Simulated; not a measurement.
## CsPbBr3 under a change: biaxial strain +1.80 %, plane normal [001], relaxed out of plane

Start from CsPbBr3 in the cubic perovskite structure (space group Pm-3m, No. 221; a = 5.872 Å). Axes: x, y, z lie along the cube axes.

Now apply this change: biaxial strain +1.80 %, plane normal [001], relaxed out of plane (Cartesian); in-plane vectors clamped, the third vector and the atoms free.

The values are results of PBEsol (plane waves to 420 eV, PAW, no SOC), not measurements. Settings: 6×6×6 k-points, 0.05 eV Fermi–Dirac smearing.

The volume per atom increases by 1.290 Å³ to 41.78 Å³ and the space group goes from Pm-3m (No. 221) to P4/mmm (No. 123). The shortest interatomic distance falls by 0.024 bohr to 5.524 bohr and the energy rises by 4.3 meV/atom. The pressure (mean of the normal stresses, compression positive) goes from zero to -0.60 GPa and the band gap goes up by 0.07 eV, from 1.43 eV to 1.50 eV. The gap character comes out as direct at A and the hole mass changes from 0.13 mₑ (at R) to 0.13 mₑ out of plane, 0.16 mₑ in plane (at A). The out-of-plane strain is -0.43 % and the ratio −ε⊥/ε∥ amounts to 0.24. The mean in-plane stress (compression positive) amounts to -0.9 GPa.

Final structure (turned so that z lies along the plane normal):

```yaml
crystal:
  lattice:
    - [5.97777, 0.00000, 0.00000]
    - [0.00000, 5.97777, 0.00000]
    - [0.00000, 0.00000, 5.84669]
  atoms:
    - { symbol: Cs, position: [0.00000, 0.00000, 0.00000] }
    - { symbol: Pb, position: [0.50000, 0.50000, 0.50000] }
    - { symbol: Br, position: [0.50000, 0.00000, 0.50000] }
    - { symbol: Br, position: [0.00000, 0.50000, 0.50000] }
    - { symbol: Br, position: [0.50000, 0.50000, 0.00000] }
```

Cost of the whole job for the changed cell (relaxation, final SCF and bands): roughly 100 core-seconds.

Spin-orbit coupling, missing from the scalar runs, can matter with Pb. Masses are band curvatures over ±0.01 Å⁻¹ around the edge. Whether these cells are dynamically stable was not tested. Many cubic perovskites are stable only at high temperature; tilts and polar distortions were not tested. This is not the structure that CsPbBr3 has at room temperature and ambient pressure. Labels are those of the standard path for the cell's own space group.

The program is a code for electronic structure.
